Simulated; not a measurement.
The reference is ZnS in the wurtzite structure (space group P6_3mc, No. 186; a = 3.806 Å, c = 6.245 Å).

The other end (x = 1) is CdS in the wurtzite structure (space group P6_3mc, No. 186): 25.40 Å³/atom, gap 1.63 eV.

Calculations: r2SCAN (PAW; 500 eV plane waves; no SOC).

Cd replaces a fraction x of Zn; each row is one arrangement (x, atoms in the cell, starting space group or random), fully relaxed.

One change was made to it. Results:

The mean first-shell distances is Zn–S 2.344 Å (shortest bond in the end compound 2.333 Å), Cd–S 2.531 Å (shortest bond in the end compound 2.544 Å); the volume per atom increases by 1.755 Å³ (19.59 Å³ → 21.34 Å³); the mixing energy is +10 meV/atom; the band gap drops by 0.51 eV to 2.27 eV.

Task: What was done to the base?
(A) x(Cd) = 0.333, 12 atoms, Cc
(B) x(Cd) = 0.833, 12 atoms, Cm
(C) x(Cd) = 0.833, 12 atoms, R3

Result: A, x(Cd) = 0.333, 12 atoms, Cc. For comparison, the band gap in the other runs: x(Cd) = 0.833, 12 atoms, Cm gives 1.71 eV; x(Cd) = 0.833, 12 atoms, R3 gives 1.74 eV.

These are small ordered cells, not random alloys; other orderings at the same x differ. Stability against distortions was not tested.
